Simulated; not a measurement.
Response to strain in Ag2O

Take Ag2O (space group Pn-3m, No. 224; a = 4.812 Å) as the base. Axes: x, y, z lie along the cube axes.

Strains are applied to the cell and any free atomic positions relax.

The values are results of Kohn–Sham DFT with the PBE functional, run with PAW and 420 eV plane waves, no SOC, not measurements.

Notes on the quantities. energy relative to the base: free energy F; pressure: mean of the normal stresses, compression positive.

| variant | energy relative to the base | volume per atom | pressure |
|---|---|---|---|
| base | 0 meV/atom | 18.58 Å³ | 0.0 GPa |
| uniaxial strain ε_zz = +0.60 % | +0.1 meV/atom | 18.69 Å³ | -0.4 GPa |
| uniaxial strain ε_zz = +1.20 % | … | 18.80 Å³ | … |
| uniaxial strain ε_zz = +1.80 % | +1.3 meV/atom | 18.91 Å³ | -1.2 GPa |
| uniaxial strain ε_zz = +2.40 % | … | 19.02 Å³ | … |
| uniaxial strain ε_zz = +3.00 % | +3.7 meV/atom | 19.13 Å³ | -1.9 GPa |

### Question
What belongs in the blanks?

### Answer

- uniaxial strain ε_zz = +1.20 %, energy relative to the base: +0.6 meV/atom
- uniaxial strain ε_zz = +1.20 %, pressure: -0.8 GPa
- uniaxial strain ε_zz = +2.40 %, energy relative to the base: +2.4 meV/atom
- uniaxial strain ε_zz = +2.40 %, pressure: -1.6 GPa

A case with no gap was solved on a k-mesh chosen for an insulator, which is coarse for it. Whether these cells are dynamically stable was not tested. PBE closes the gap of unstrained Ag2O here, though the real compound is a semiconductor. All final runs are without spin polarisation.
